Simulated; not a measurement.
A geometry from early in the relaxation of Cu on the (0001) surface of 4H silicon carbide (H on every top atom; a constructed slab, bottom: 1 H on 1 bottom sites), one in a cell of 33 Å², started at the site 'bridge H-H (span 3.1 Å)'.

Host crystal: 4H silicon carbide, with a band gap (PBE, scalar-relativistic without spin-orbit coupling).

```
CELL_PARAMETERS angstrom
      6.18818     0.00000     0.00000
     -3.09409     5.35912     0.00000
      0.00000     0.00000    30.00000
ATOMIC_POSITIONS crystal
  C  0.00000 0.00000 0.35699
  C  0.00000 0.50000 0.35699
  C  0.50000 0.00000 0.35699
  C  0.50000 0.50000 0.35699
  Si 0.33333 0.16667 0.37813
  Si 0.33333 0.66667 0.37813
  Si 0.83333 0.16667 0.37813
  Si 0.83333 0.66667 0.37813
  C  0.33333 0.16667 0.44144
  C  0.33333 0.66667 0.44144
  C  0.83333 0.16667 0.44144
  C  0.83333 0.66667 0.44144
  Si 0.00000 0.00000 0.46251
  Si 0.00000 0.50000 0.46251
  Si 0.50000 0.00000 0.46251
  Si 0.50000 0.50000 0.46251
  C  0.00000 0.00000 0.52569
  C  0.00000 0.50000 0.52569
  C  0.50000 0.00000 0.52569
  C  0.50000 0.50000 0.52569
  Si 0.16667 0.33333 0.54695
  Si 0.16667 0.83333 0.54695
  Si 0.66667 0.33333 0.54695
  Si 0.66667 0.83333 0.54695
  C  0.16667 0.33333 0.61039
  C  0.16667 0.83333 0.61039
  C  0.66667 0.33333 0.61039
  C  0.66667 0.83333 0.61039
  Si 0.00000 0.00000 0.63099
  Si 0.00000 0.50000 0.63099
  Si 0.50000 0.00000 0.63099
  Si 0.50000 0.50000 0.63099
  H  0.00000 0.00000 0.32024
  H  0.00000 0.50000 0.32024
  H  0.50000 0.00000 0.32024
  H  0.50000 0.50000 0.32024
  H  0.00000 0.00000 0.68097
  H  0.00000 0.50000 0.68097
  H  0.50000 0.00000 0.68097
  H  0.50000 0.50000 0.68097
  Cu 0.00000 0.25000 0.70697
```

Slab: 41 atoms, 10.8 Å thick at the start with caps and adatoms under the adsorbate (thin: gaps and levels are the slab's own); k 4x4x1, smearing 0.01 eV, dipole-corrected; one frame; held to the start's symmetry, so lower structures may exist; spin-polarised, no spin-orbit, no U, no dispersion correction.

Task: Which of the free atoms feel forces over three tenths of the largest with PBE, and what are they? Held atoms (counted from 1): 1, 2, 3, 4, 5, 6, 7, 8, 9, 10, 11, 12, 13, 14, 15, 16, 33, 34, 35, 36.

Result: 

| atom | Fx (eV/Å) | Fy | Fz |
|---|---|---|---|
| Si29 | -0.12 | -0.08 | -0.97 |
| Si30 | -0.13 | -0.06 | -0.97 |
| H37 | 0.09 | -0.16 | 0.80 |
| H38 | -0.10 | 0.16 | 0.80 |
